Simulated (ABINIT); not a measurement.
# A self-consistent single point of MgSe (F-43m, 2 atoms in the cell) with ABINIT

Computed with PBEsol, PAW (JTH v2.0 PBE PAW, files made for PBE) (plane waves; ABINIT 10.0.3).

Input as run:

```
# MgSe, JTH v2.0 PBE PAW
pp_dirpath "./"
pseudos "Mg.GGA_PBE-JTH.xml, Se.GGA_PBE-JTH.xml"
acell 7.9343951048 7.9343951048 7.9343951048
rprim
        -0.0000000000    0.7071067812    0.7071067812
         0.7071067812   -0.0000000000    0.7071067812
         0.7071067812    0.7071067812   -0.0000000000
natom 2
ntypat 2
znucl 12 34
typat 1 2
xred
         0.0000000000    0.0000000000    0.0000000000
         0.2500000000    0.2500000000    0.2500000000
ecut 544 eV
pawecutdg 1088 eV
pawxcdev 0
ixc -116133
occopt 3
tsmear 0.00073499
nband 13
kptopt 1
ngkpt 7 7 7
nshiftk 1
shiftk 0 0 0
nstep 80
tolvrs 1.0e-11
prtwf 0
prtden 0
```

The program printed (abridged):

```
 Symmetries : space group F-4 3 m (#216); Bravais cF (face-center cubic)

 -outvars: echo values of preprocessed input variables --------
            acell      7.9343951048E+00  7.9343951048E+00  7.9343951048E+00 Bohr
             ecut      1.99916330E+01 Hartree
              ixc     -116133
         kptrlatt        7    0    0      0    7    0      0    0    7
          kptrlen      5.55407657E+01
            natom           2
            nband          13
            ngfft          32      32      32
          ngfftdg          48      48      48
             nkpt          20
            nstep          80
             nsym          24
           ntypat           2
           occopt           3
        pawecutdg      3.99832660E+01 Hartree
         pawxcdev           0
            rprim     -0.0000000000E+00  7.0710678120E-01  7.0710678120E-01
                       7.0710678120E-01 -0.0000000000E+00  7.0710678120E-01
                       7.0710678120E-01  7.0710678120E-01 -0.0000000000E+00
          spgroup         216
           tolvrs      1.00000000E-11
           tsmear      7.34990000E-04 Hartree
            typat      1  2
           useylm           1
             xred      0.0000000000E+00  0.0000000000E+00  0.0000000000E+00
                       2.5000000000E-01  2.5000000000E-01  2.5000000000E-01
            znucl       12.00000   34.00000

== DATASET  1 ==================================================================

 Real(R)+Recip(G) space primitive vectors, cartesian coordinates (Bohr,Bohr^-1):
 R(1)=  0.0000000  5.6104646  5.6104646  G(1)= -0.0891192  0.0891192  0.0891192
 R(2)=  5.6104646  0.0000000  5.6104646  G(2)=  0.0891192 -0.0891192  0.0891192
 R(3)=  5.6104646  5.6104646  0.0000000  G(3)=  0.0891192  0.0891192 -0.0891192
 Unit cell volume ucvol=  3.5320470E+02 bohr^3
 Angles (23,13,12)=  6.00000000E+01  6.00000000E+01  6.00000000E+01 degrees

 Coarse grid specifications (used for wave-functions):

 getcut: wavevector=  0.0000  0.0000  0.0000  ngfft=  32  32  32
         ecut(hartree)=     19.992   => boxcut(ratio)=   2.00377

 Fine grid specifications (used for densities):

 getcut: wavevector=  0.0000  0.0000  0.0000  ngfft=  48  48  48
         ecut(hartree)=     39.983   => boxcut(ratio)=   2.12531

   6.84713054E+02                                ecore*ucvol(ha*bohr**3)

_setup2: Arith. and geom. avg. npw (full set) are    1507.752    1507.738

--- !BeginCycle
solver: {iscf: 17, nstep: 80, nline: 4, wfoptalg: 10, }
tolerances: {tolvrs: 1.00E-11, }
...

     iter   Etot(hartree)      deltaE(h)  residm     nres2
 ETOT  1  -71.546557844920    -7.155E+01 4.939E+00 3.738E+00
 ETOT  2  -73.128621159122    -1.582E+00 3.398E-02 2.414E+00
 ETOT  3  -73.112683033058     1.594E-02 3.237E-03 5.630E-01
 ETOT  4  -73.109792710297     2.890E-03 6.442E-04 3.799E-02
 ETOT  5  -73.109967111354    -1.744E-04 4.827E-04 5.737E-03
 ETOT  6  -73.109989508094    -2.240E-05 1.208E-04 9.973E-04
   [... 3 lines left out ...]
 ETOT 10  -73.109994685221    -2.750E-09 9.971E-06 1.521E-07
 ETOT 11  -73.109994685306    -8.498E-11 1.078E-05 1.233E-08
 ETOT 12  -73.109994685319    -1.346E-11 2.620E-06 8.970E-10
 ETOT 13  -73.109994685324    -4.505E-12 2.798E-06 1.463E-10
 ETOT 14  -73.109994685325    -1.577E-12 6.791E-07 4.707E-12

 At SCF step   14       nres2   =  4.71E-12 < tolvrs=  1.00E-11 =>converged.

 Cartesian components of stress tensor (hartree/bohr^3)
  sigma(1 1)=  2.93530118E-06  sigma(3 2)=  0.00000000E+00
  sigma(2 2)=  2.93530118E-06  sigma(3 1)=  0.00000000E+00
  sigma(3 3)=  2.93530118E-06  sigma(2 1)=  0.00000000E+00

 ----iterations are completed or convergence reached----

 reduced coordinates (array xred) for    2 atoms
       0.000000000000      0.000000000000      0.000000000000
       0.250000000000      0.250000000000      0.250000000000
 cartesian forces (eV/Angstrom) at end:
    1      0.00000000000000     0.00000000000000    -0.00000000000000
    2     -0.00000000000000    -0.00000000000000     0.00000000000000
 frms,max,avg= 7.3838956E-29 1.1568341E-28   0.000E+00  0.000E+00  0.000E+00 e/A
 length scales=  7.934395104800  7.934395104800  7.934395104800 bohr
              =  4.198701053408  4.198701053408  4.198701053408 angstroms
 Fermi (or HOMO) energy (hartree) =   0.03952   Average Vxc (hartree)=  -0.31086
 Eigenvalues (hartree) for nkpt=  20  k points:
 kpt#   1, nband= 13, wtk=  0.00292, kpt=  0.0000  0.0000  0.0000 (reduced coord)
  -2.71535   -1.50052   -1.50052   -1.50052   -0.42615    0.00146    0.00146    0.00146
   0.09425    0.26147    0.26147    0.26147    0.37952
      occupation numbers for kpt#   1
   2.00000    2.00000    2.00000    2.00000    2.00000    2.00000    2.00000    2.00000
   0.00000    0.00000    0.00000    0.00000    0.00000
 prteigrs : prtvol=0 or 1, do not print more k-points.

--- !EnergyTerms
comment             : Components of total free energy in Hartree
kinetic             :  6.92004888526127E+00
hartree             :  1.93893829865146E+01
xc                  : -7.45783829289068E+00
Ewald energy        : -3.20728144609540E+01
psp_core            :  1.93857289614520E+00
local_psp           : -5.60782340877118E+01
spherical_terms     : -5.74911364068254E+00
internal            : -7.31099957143180E+01
'-kT*entropy'       :  5.01759553343240E-16
total_energy        : -7.31099957143180E+01
total_energy_eV     : -1.98942415738526E+03
...

-Cartesian components of stress tensor (GPa)         [Pressure= -8.6360E-02 GPa]
- sigma(1 1)=  8.63595277E-02  sigma(3 2)=  0.00000000E+00
- sigma(2 2)=  8.63595277E-02  sigma(3 1)=  0.00000000E+00
- sigma(3 3)=  8.63595277E-02  sigma(2 1)=  0.00000000E+00

 Calculation completed.
```

The run converged in 14 iterations.

The starting cell comes from a database of computed structures (which also holds hypothetical and non-ambient phases and stackings), without a prior relaxation at this level. The potentials were made for another functional than the one used.
